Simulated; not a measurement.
Thickness series in AlP

Consider AlP in the zinc blende structure (space group F-43m, No. 216).

```yaml
crystal:
  lattice:
    - [0.00000, 2.75388, 2.75388]
    - [2.75388, 0.00000, 2.75388]
    - [2.75388, 2.75388, 0.00000]
  atoms:
    - { symbol: P, position: [0.25000, 0.25000, 0.25000] }
    - { symbol: Al, position: [0.00000, 0.00000, 0.00000] }
```

Cartesian axes are those of the cell as printed.

Free-standing slabs (2 atom(s) a layer) normal to [110] with 15 Å of vacuum; in-plane cell held at bulk.

All numbers come from an electronic-structure code, PBE, PAW, cutoff 420 eV, spin-orbit coupling left out.

Q: Only one of these has a direct gap. Which?
A) 1 layer
B) 7 layers
C) 3 layers
D) 2 layers

A: A, 1 layer. Computed: 1 layer: direct at U; 3 layers: indirect, Z → X; 7 layers: indirect, Γ → X; 2 layers: indirect, Z–U (30 % along) → Γ–X (90 % along)

Stability against distortions was not tested. k-point labels follow each cell's own Brillouin zone.
